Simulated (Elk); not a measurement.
Elk is run on LiI (Fm-3m, 2 atoms in the cell), and the run fails. The aim is a self-consistent single point with DFT, PBEsol, all-electron FP-LAPW, Elk's shipped species files, APW+lo basis with extra local orbitals.

This input was run:

```
tasks
  0

xctype
  100 497 498

tforce
  .true.

rgkmax
  8.0

gmaxvr
  18.0

lmaxapw
  10

lmaxo
  8

nxlo
  2

lorbcnd
  .true.

lradstp
  2

nrmtscf
  2.0

lmaxi
  4

stype
  0

swidth
  0.00183747

maxscl
  100

scale
  1.889726125

avec
    0.0000000000    2.9987970000    2.9987970000
    2.9987970000    0.0000000000    2.9987970000
    2.9987970000    2.9987970000    0.0000000000

atoms
  2
  'Li.in'
  1
  0.0000000000  0.0000000000  0.0000000000    0.0 0.0 0.0
  'I.in'
  1
  0.5000000000  0.5000000000  0.5000000000    0.0 0.0 0.0

ngridk
  8 8 8
```

Output (repeated stretches shortened):

```
│ Elk code version 10.2.4 started │

│ Current task : 0 │

Error(libxcifc):  libxc not or improperly installed
```

Q: From the messages shown, name the fault and mend the input.

A: The fault is a functional that needs a library missing from this build. The input asks for r²SCAN (497 498) instead of the intended PBEsol. In Elk, r²SCAN is available through Libxc alone, and this build has none. To fix it, use the built-in PBEsol (xctype 22). r²SCAN would need a build with Libxc. The program stopped before any SCF iteration.

The sound input it was made from differs as follows (other fixes are possible):
```diff
-  100 497 498
+  22
```

With that input, the run converged in 15 iterations: total energy -193844.8947 eV; pressure from finite strains at a fixed basis (rough; not comparable with other codes) -0.83 GPa; top of the valence band (on the code's own zero) 2.18 eV; gap on the k-point mesh 4.15 eV (DFT, PBEsol, all-electron FP-LAPW, Elk's shipped species files, APW+lo basis with extra local orbitals).

On the sound input: the starting cell comes from a database of computed structures (which also holds hypothetical and non-ambient phases and stackings), without a prior relaxation at this level. Its lattice was rescaled by a random factor within 2.5 % of one. Spin-orbit coupling is off. Values depend on the basis (sphere radii, cutoffs, local orbitals), which need not be converged.
